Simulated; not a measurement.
# Response to strain in CrN

The reference is CrN (space group Pmmn, No. 59; antiferromagnetic (moments cancel)).

```
CELL_PARAMETERS angstrom
      2.96529     0.00000     0.00000
      0.00000     4.01350     0.00000
      0.00000     0.00000     5.62258
ATOMIC_POSITIONS crystal
  Cr 0.50000 0.50000 0.84930
  Cr 0.00000 0.00000 0.15070
  Cr 0.50000 0.50000 0.34930
  Cr 0.00000 0.00000 0.65070
  N  0.00000 0.50000 0.10543
  N  0.50000 0.00000 0.89457
  N  0.50000 0.00000 0.39457
  N  0.00000 0.50000 0.60543
```

Cartesian axes are those of the cell as printed.

Strains are applied to the cell and any free atomic positions relax; under biaxial strain the out-of-plane vector relaxes too.

All numbers come from PBEsol, no SOC.

Notes on the quantities. pressure: mean of the normal stresses, compression positive.

```json
[
 {"case": "base", "pressure": "0.0 GPa", "volume per atom": "8.36 Å³", "largest site moment": "1.87 μB"},
 {"case": "biaxial strain +2.58 %, plane normal [001], relaxed out of plane", "pressure": "(withheld)", "volume per atom": "(withheld)", "largest site moment": "(withheld)"},
 {"case": "biaxial strain +3.70 %, plane normal [001], relaxed out of plane", "pressure": "-12.6 GPa", "volume per atom": "(withheld)", "largest site moment": "2.00 μB"},
 {"case": "isotropic strain −4.87 %", "pressure": "57.2 GPa", "volume per atom": "7.20 Å³", "largest site moment": "1.41 μB"}
]
```

**Question.** Complete the table.

**Answer.** 
- biaxial strain +2.58 %, plane normal [001], relaxed out of plane, pressure: -9.0 GPa
- biaxial strain +2.58 %, plane normal [001], relaxed out of plane, volume per atom: 8.65 Å³
- biaxial strain +2.58 %, plane normal [001], relaxed out of plane, largest site moment: 1.96 μB
- biaxial strain +3.70 %, plane normal [001], relaxed out of plane, volume per atom: 8.78 Å³

Other magnetic orders, which the real material may have, were not ruled out. Without a gap, meshes like the base's 15×11×8 leave anisotropic stresses uncertain by several tenths of a GPa, and small strain energies with them. No phonon test of stability was made. Seeded moments were not kept for the base.
